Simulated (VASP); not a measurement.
CdTe: energy against volume

CdTe (zinc blende, F-43m, 36.071 Å³/atom and stress up to 0.25 GPa in the relaxed cell, cube axes along x, y and z) under an equal strain ε along all three axes. PBE in VASP (plane waves, PAW), 480 eV, 8×8×8 Γ-centred mesh, Gaussian smearing 0.05 eV; ions are relaxed, or left where forces stay under 0.02 eV/Å, within the symmetry of each cell. Against the start cell, which lies near the measured one, the relaxed cell differs by 6.1 % in volume; the values below rest on it.

Here V stands for volume and E for E less E0.

```
volume (Å³/atom)  E less E0 (meV/atom)  pressure (GPa)
----------------  --------------------  --------------
32.9210                              ?               ?
33.9497                          19.49            2.79
34.4720                          11.48            2.08
34.9996                           5.64            1.42
35.5326                           1.85            0.81
36.0710                           0.00            0.25
36.6148                          -0.01           -0.27
37.1640                           1.71           -0.76
37.7187                           5.06           -1.21
38.2788                           9.97           -1.62
```

The 9 complete rows are fitted with the third-order Birch-Murnaghan form, a cubic in V^(-2/3), E against V. With u = V^(-2/3) - 0.0916, the rows have u = 0.0037768, 0.0028109, 0.0018597, 0.0009228, -0.0000002, -0.0009094, -0.0018051, -0.0026876, -0.0035571. Least squares gives E = 0.002 + 998.4·u + 1084595·u² + 4570795·u³. Residuals (row less fit): 0.000, 0.001, 0.001, -0.001, -0.002, 0.002, 0.003, -0.004, 0.002; standard error 0.003 (degrees of freedom: 5). Its minimum lies at u = -0.0004616, so V0 = (0.0911384)^(-3/2) = 36.35. There d²E/du² = 2157000 and d³E/du³ = 2.742e7, so B0 = (4/9) × 36.35^(-7/3) × 2157000 × 0.160218 = 35.1 GPa (the last factor turns the table's units into GPa), and B0' = 4 + (2/3) × 0.0911384 × (2.742e7)/2157000 = 4.8. B0' rests on the cubic coefficient alone and has a standard error of 0.1 from these residuals.

Question: Predict the withheld E at V = 32.9210 from the fit, and compare with the calculation.

Answer: u = 0.0057534, so E = 0.002 + 998.4 × 0.0057534 + 1084595 × 0.0057534² + 4570795 × 0.0057534³ = 42.519 meV/atom. The calculation gives 42.49 meV/atom, 0.029 meV/atom below the prediction (0.1 % of the range of E in the table). The row lies outside the fitted rows, so this is an extrapolation. The scatter of the fitted rows lies at the last printed digit.

Spin-orbit coupling is left out, which can shift these values for the heavy elements here. Other structures, which can take over under pressure, weren't tried. The same form fitted to the pressure column gives B0' = 4.8; series where the two differ by over 0.4 aren't shown. Rows are the converged runs of the series near zero and its far end, less any whose ions stayed unrelaxed beside relaxed ones; series whose fitted rows scatter by over a few per cent of the range, as at a crossing or softening among them, aren't shown in this form.
